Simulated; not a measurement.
# A computed series for PtS2: pressure series

Take PtS₂ in the CdI2 type structure (space group P-3m1, No. 164; a = 3.5836 Å, c = 4.6564 Å; layered, stacked along the Cartesian z axis) as the base.

Cell and atoms are relaxed at each pressure.

Level of theory: Kohn–Sham DFT with the PBE-D3(BJ) functional, run with PAW and 420 eV plane waves, no SOC.

Notes on the quantities. enthalpy: H = E + PV relative to the base's energy.

```json
[
 {"variant": "base", "band gap": "zero", "enthalpy": "–", "density": "8.31 g/cm³", "shortest interatomic distance": "2.395 Å"},
 {"variant": "pressure −1 GPa", "band gap": "0.25 eV", "enthalpy": "-0.11 eV/atom", "density": "8.05 g/cm³", "shortest interatomic distance": "2.398 Å"},
 {"variant": "pressure 3 GPa", "band gap": "zero", "enthalpy": "+0.31 eV/atom", "density": "8.77 g/cm³", "shortest interatomic distance": "2.386 Å"},
 {"variant": "pressure 7 GPa", "band gap": "zero", "enthalpy": "+0.71 eV/atom", "density": "9.16 g/cm³", "shortest interatomic distance": "2.373 Å"},
 {"variant": "pressure 15 GPa", "band gap": "zero", "enthalpy": "+1.47 eV/atom", "density": "9.74 g/cm³", "shortest interatomic distance": "2.351 Å"},
 {"variant": "pressure 30 GPa", "band gap": "zero", "enthalpy": "+2.79 eV/atom", "density": "10.53 g/cm³", "shortest interatomic distance": "2.317 Å"},
 {"variant": "pressure 50 GPa", "band gap": "zero", "enthalpy": "+4.43 eV/atom", "density": "11.32 g/cm³", "shortest interatomic distance": "2.281 Å"},
 {"variant": "pressure 75 GPa", "band gap": "zero", "enthalpy": "+6.34 eV/atom", "density": "12.13 g/cm³", "shortest interatomic distance": "2.245 Å"},
 {"variant": "pressure 100 GPa", "band gap": "zero", "enthalpy": "+8.13 eV/atom", "density": "12.81 g/cm³", "shortest interatomic distance": "2.216 Å"}
]
```

With Pt present, leaving out spin-orbit coupling can change the band edges. Load acts through the strain it causes; cell and atoms are relaxed under it. No phonon test of stability was made. No other phases were tried under pressure. The final runs are not spin-polarised. The zero or small gap of PtS2 can change with the level of theory.
